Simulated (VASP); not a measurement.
**CaF2: band gap against strain**

CaF2 (fluorite, Fm-3m, 13.516 Å³/atom and stress up to 0.27 GPa in the relaxed cell, cube axes along x, y and z) under an equal strain ε along all three axes. r2SCAN in VASP (plane waves, PAW), 600 eV, 10×10×10 Γ-centred mesh, Gaussian smearing 0.05 eV; ions are relaxed, or left where forces stay under 0.02 eV/Å, within the symmetry of each cell. Gaps are the smallest on the run's k-mesh, which can miss an edge that lies off it, without spin-orbit coupling; in all rows the valence edge lies at about 1.2 Å⁻¹ from Γ and the conduction edge at Γ.

Here s stands for strain and Eg for gap.

| strain (%) | gap (eV) |
|---|---|
| -3.00 | ? |
| -1.50 | 8.25 |
| -1.00 | 8.16 |
| -0.50 | 8.07 |
| 0.00 | 7.98 |
| 0.50 | 7.89 |
| 1.00 | 7.80 |
| 1.50 | 7.72 |

Task: Fit Eg against s with a straight line, and predict the withheld value at s = -3.00.

Result: Means: s 0, Eg 7.981. About the means, the sum of products is -1.2450 and the sum of squares of s is 7.0000; the slope is their ratio. Least squares gives Eg = 7.981 - 0.1779·s. Residuals (row less fit): 0.002, 0.001, 0.000, -0.001, -0.002, -0.003, 0.006; standard error 0.003 (degrees of freedom: 5). Over these rows the gap moves by -17.8 ± 0.1 eV per unit strain, or -5.9 eV per unit of ln V. At the withheld row, Eg = 7.981 - 0.1779 × (-3.0) = 8.515 eV. The calculation gives 8.54 eV, 0.025 eV above the prediction (3.0 % of the range of Eg in the table). The row lies outside the fitted rows, so this is an extrapolation. The scatter of the fitted rows lies at the last printed digit.

Other structures, which can take over under pressure, weren't tried. Rows are the converged runs of the series near zero and its far end, less any whose ions stayed unrelaxed beside relaxed ones; series whose fitted rows scatter by over a few per cent of the range, as at a crossing or softening among them, aren't shown in this form. Most that stay on the fit to the last digits aren't either.
